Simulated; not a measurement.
Consider the energy of the reaction as written. Reaction: 1/4 cell B + 3/8 O2 (gas) → cell A. The sign is products less reactants.

Cell A: a slab of Ag (fcc, Fm-3m) cut along (111), 9 atoms, hexagonal cell of 2.93 Å (7.4 Å²), symmetry P3m1, 18.0 Å thick under 16 Å of vacuum, in-plane vectors held at the crystal's; planes from bottom to top: Ag × 8 | O, its two faces unlike (dipole correction applied); added, foreign or displaced atoms, above the top plane: O bound to 3 Ag at 2.12 Å; spin state with PBE: run without spin, k-point mesh 18×18×1.
```xyz
9
Lattice="2.9330 0.0000 0.0000 1.4665 2.5400 0.0000 0.0000 0.0000 33.9672" Properties=species:S:1:pos:R:3 pbc="T T T"
Ag     2.9330     1.6934     8.0288
Ag     0.0000     0.0000    10.4117
Ag     1.4665     0.8467    12.7900
Ag     2.9330     1.6934    15.1795
Ag     0.0000     0.0000    17.5729
Ag     1.4665     0.8467    19.9693
Ag     2.9330     1.6934    22.3569
Ag     0.0000     0.0000    24.7201
O      1.4665     0.8467    25.9914
```

Cell B: a slab of Ag (fcc, Fm-3m) cut along (111), 33 atoms, hexagonal cell of 5.87 Å (29.8 Å²), symmetry P3m1, 17.9 Å thick under 16 Å of vacuum, in-plane vectors held at the crystal's; planes from bottom to top: Ag4 × 8 | O, its two faces unlike (dipole correction applied); added, foreign or displaced atoms, above the top plane: O bound to 3 Ag at 2.12 Å; spin state with PBE: run without spin, k-point mesh 7×7×1.
```xyz
33
Lattice="5.8660 0.0000 0.0000 2.9330 5.0801 0.0000 0.0000 0.0000 33.9672" Properties=species:S:1:pos:R:3 pbc="T T T"
Ag     5.8670     1.6928     8.0556
Ag     2.9320     1.6928     8.0556
Ag     7.3324     4.2334     8.0585
Ag     4.3995     4.2345     8.0556
Ag     0.0008     0.0004    10.4390
Ag     2.9322     0.0004    10.4390
Ag     1.4665     2.5392    10.4390
Ag     4.3995     2.5400    10.4402
Ag     1.4665     0.8467    12.8116
Ag     4.3995     0.8454    12.8062
Ag     2.9318     3.3874    12.8062
Ag     5.8671     3.3874    12.8062
Ag     5.8627     1.6952    15.1860
Ag     2.9362     1.6952    15.1860
Ag     7.3324     4.2334    15.1913
Ag     4.3995     4.2296    15.1860
Ag     0.0018     0.0010    17.5692
Ag     2.9312     0.0010    17.5692
Ag     1.4665     2.5379    17.5692
Ag     4.3995     2.5400    17.5837
Ag     1.4665     0.8467    19.9534
Ag     4.3995     0.8359    19.9521
Ag     2.9236     3.3921    19.9521
Ag     5.8753     3.3921    19.9521
Ag     5.8711     1.6904    22.3098
Ag     2.9278     1.6904    22.3098
Ag     7.3324     4.2334    22.3934
Ag     4.3995     4.2394    22.3098
Ag    -0.0668    -0.0386    24.7539
Ag     2.9998    -0.0386    24.7539
Ag     1.4665     2.6172    24.7539
Ag     4.3995     2.5400    24.6146
O      1.4665     0.8467    25.9190
```

Reference: an isolated O2 molecule (triplet) in a box of 11 × 11 × 13 Å.

Plane-wave PAW calculations with the program, its default PAW set, cutoff 420 eV, 500 eV for r2SCAN. The structures are at rest with PBE, within the held lattices; other levels are single points on them. Neutral cells; Fermi-Dirac smearing of at most 0.10 eV in the solids, energies taken to zero width. The lattices are those relaxed with PBE, so at other levels the solids can be strained, which adds to the spread. Larger cells are relaxed from a start prepared with the learned potential CHGNet, on a coarser mesh till forces fall under 0.03 eV/Å, which some starts already meet. A dispersion term (D3(BJ), or D4 for r2SCAN) was computed beside these levels and is taken off wherever the name lacks it. Static lattices, no vibrational contributions. No structure search was made; lower ones may exist. No correction for cell size. The cells' k-point meshes differ in density, so the last digit is unsettled. Cell A has symmetry P3m1 and got no random move, so less symmetric positions, which may lie lower, weren't tried. Cell B has symmetry P3m1 and got no random move, so less symmetric positions, which may lie lower, weren't tried.

Problem. What is the computed value (PBE)?

Solution. 1.18 eV, for 1/4 cell B + 3/8 O2 (gas) → cell A.

Problem. What do the other levels give, and how wide is the spread?

Solution. 
```tsv
Functional	value (eV)	less PBE
r2SCAN	1.23	0.05
```

The levels span only 0.05 eV, too little to tell them apart.
